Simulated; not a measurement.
PtS2 on PtS2 (PtS2 octahedral (1T); facing atoms over hollows or bridges), space group P3m1.

The geometry comes from a PBE+D3(BJ) relaxation.

```
CELL_PARAMETERS angstrom
      3.54132     0.00000     0.00000
     -1.77066     3.06688     0.00000
      0.00000     0.00000    26.02000
ATOMIC_POSITIONS crystal
  S  0.66667 0.33333 0.35342
  Pt 0.00000 0.00000 0.40131
  S  0.33333 0.66667 0.44854
  S  0.66667 0.33333 0.55133
  Pt 0.33333 0.66667 0.59879
  S  0.00000 0.00000 0.64662
```

Calculation: PBE+D3(BJ) with spin-orbit coupling (plane waves to 420 eV, PAW). PBE gaps are too small against experiment. Its k-point mesh 9×9×1, Fermi–Dirac width 0.01 eV. A dipole correction is on.

Question: List the levels next to the gap at Γ of this cell's own (folded) zone, from the top of the valence band (the table ends after a fixed count of bands, which can cut a degenerate set).

Answer: 
| band | E − E_v (eV) |
|---|---|
| v8 | -0.937 |
| v7 | -0.937 |
| v6 | -0.882 |
| v5 | -0.882 |
| v4 | -0.699 |
| v3 | -0.699 |
| v2 | -0.341 |
| v1 | -0.341 |
| c1 | 2.389 |
| c2 | 2.389 |
| c3 | 2.618 |
| c4 | 2.618 |
| c5 | 2.638 |
| c6 | 2.638 |
| c7 | 2.877 |
| c8 | 2.877 |
